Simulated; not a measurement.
Base system: WSi2 (space group I4/mmm, No. 139; a = 3.229 Å, c = 7.870 Å; relaxed with 0.1 eV smearing). Axes: x, y, z lie along a, b, c of the conventional cell.

All numbers come from PBE (PAW, no spin-orbit coupling).

Now apply this change: tensor shear ε_xz = +1.14 % (engineering shear γ = 0.0228); the atoms relax in the strained cell.

Problem. Predict the stress tensor and what it implies for the stiffness.

Solution. Stress of the strained cell less that of the base (GPa, compression positive):
```
    0.1     0.0    -4.5
    0.0     0.1     0.0
   -4.5     0.0     0.1
```

Then −Δσ/γ with γ = 2ε = 0.0228 gives relaxed-ion elastic constants: C55 ≈ 197 GPa.

As a check, the harmonic strain energy −½ V₀ Δσ:ε is 4.4 meV/atom; the computed energy rise is 4.4 meV/atom.

Whether these cells are dynamically stable was not tested. All final runs are without spin polarisation.
